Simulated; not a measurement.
Worked example: self-consistent single point of ScCl₃ (R-3, 8 atoms in the cell) in the unnamed code.

Method: PBEsol+U, PAW files made with PBE (plane waves; the unnamed code).

```yaml
crystal:
  lattice:
    - [3.20436, 1.85004, 6.08369]
    - [-3.20436, 1.85004, 6.08369]
    - [0.00000, -3.70008, 6.08369]
  atoms:
    - { symbol: Sc, position: [0.33332, 0.33332, 0.33332] }
    - { symbol: Sc, position: [0.66668, 0.66668, 0.66668] }
    - { symbol: Cl, position: [0.71815, 0.43702, 0.07745] }
    - { symbol: Cl, position: [0.28185, 0.56298, 0.92255] }
    - { symbol: Cl, position: [0.07745, 0.71815, 0.43702] }
    - { symbol: Cl, position: [0.92255, 0.28185, 0.56298] }
    - { symbol: Cl, position: [0.43702, 0.07745, 0.71815] }
    - { symbol: Cl, position: [0.56298, 0.92255, 0.28185] }
```

Reference input (self-consistent single point, DFT, PBEsol, plane waves, PAW files made with PBE): kpoints.mp_grid.grid = 4 4 4; hamiltonian.xc = pbesol; hamiltonian.pseudopotentials = {kind: paw} (the program's default PAW files); scf.occupations.method = fermi_dirac; scf.occupations.width = 0.02 eV. This run's input differs from it in these lines:

Unnamed-code input:
```diff
@@ -19,2 +19,6 @@
   pseudopotentials: { paw: { folder: ./paw }, kind: paw }
+  hubbard:
+    sites:
+      - { species: Sc, l: d, u_eff: 5.0 }
+    projectors: ortho-atomic
 scf:
```

Output, abridged:

```
SCF iter   1: F=—  HF=-10600.543924 eV  |F-HF|=—  |Δ(HF+E_count)|=         —  Δρ=4.38e-2  dr2=1.06e1  ethr=3.10e-3  ⟨swp⟩=7.1  Hψ=2474  notcnv=0
all-band conjugate gradients solve this SCF's bands
preconditioner: auto → Resta (q_TF=auto, 2.227 Å⁻¹)
SCF iter   2: F=—  HF=-10598.740830 eV  |F-HF|=—  |Δ(HF+E_count)|=    1.80e0  Δρ=1.45e-2  dr2=1.02e0  ethr=3.10e-3  ⟨swp⟩=3.4  Hψ=1269  notcnv=0  defer=28
   [... lines left out ...]
SCF iter   6: F=—  HF=-10598.630965 eV  |F-HF|=—  |Δ(HF+E_count)|=   2.46e-3  Δρ=1.20e-4  dr2=5.54e-5  ethr=1.84e-6  ⟨swp⟩=2.0  Hψ=937  notcnv=0  defer=28
SCF iter   7: F=—  HF=-10598.631162 eV  |F-HF|=—  |Δ(HF+E_count)|=   1.97e-4  Δρ=3.77e-5  dr2=5.95e-6  ethr=8.66e-8  ⟨swp⟩=2.0  Hψ=854  notcnv=0  defer=28
SCF iter   8: F=—  HF=-10598.631183 eV  |F-HF|=—  |Δ(HF+E_count)|=   2.09e-5  Δρ=9.44e-6  dr2=3.51e-7  ethr=9.30e-9  ⟨swp⟩=2.0  Hψ=868  notcnv=0  defer=28
SCF iter   9: F=-10598.631183 eV  HF=-10598.631183 eV  |F-HF|=4.61e-8  |Δ(HF+E_count)|=   9.51e-7  Δρ=2.33e-6  dr2=2.25e-8  ethr=1.56e-10  ⟨swp⟩=13.4  Hψ=2867  notcnv=0
SCF 1 converged in 9 iterations: F = -10598.631183 eV  dr2 = 2.25e-8
Free energy (F): -10598.631183 eV
Internal energy: -10598.631183 eV  (E = F + TS)
E sigma→0 (E₀):  -10598.631183 eV
Fermi energy:    3.763657 eV
--- Forces (eV/Å), atoms counted from 1 ---
  atom   1  Sc     0.00000000     0.00000000     0.00238502
  atom   2  Sc     0.00000000    -0.00000000    -0.00238502
  atom   3  Cl     0.11947827    -0.00138973     0.18591680
  atom   4  Cl    -0.11947827     0.00138973    -0.18591680
  atom   5  Cl    -0.05853559     0.10416608     0.18591680
  atom   6  Cl     0.05853559    -0.10416608    -0.18591680
  atom   7  Cl    -0.06094268    -0.10277635     0.18591680
  atom   8  Cl     0.06094268     0.10277635    -0.18591680
--- Stress (GPa, compression-positive) ---
        1.916715      -0.000000      -0.000000
        0.000000       1.916715      -0.000000
       -0.000000      -0.000000       1.387548
  P = ⅓ Tr σ = 1.7403 GPa (17.403 kbar)
  The stress holds the Pulay correction. Without it, at fixed plane waves, as pw.x and ABINIT print it: P = 1.7368 GPa
Occupation matrices written to occupation_matrices
```

The run converged in 9 iterations. Against the reference run the pressure goes from -1.20 to 1.74 GPa, the largest force goes from 0.228 to 0.221 eV/Å in size (but the forces on the Cl atoms nearly reverse their direction) and the gap on the mesh goes from 3.735 to 4.665 eV.

The starting cell comes from a database of computed structures (which also holds hypothetical and non-ambient phases and stackings), without a prior relaxation at this level. Spin polarisation is off. The U value is a test value. The unnamed code's pressure includes its estimate of the finite-basis (Pulay) stress.
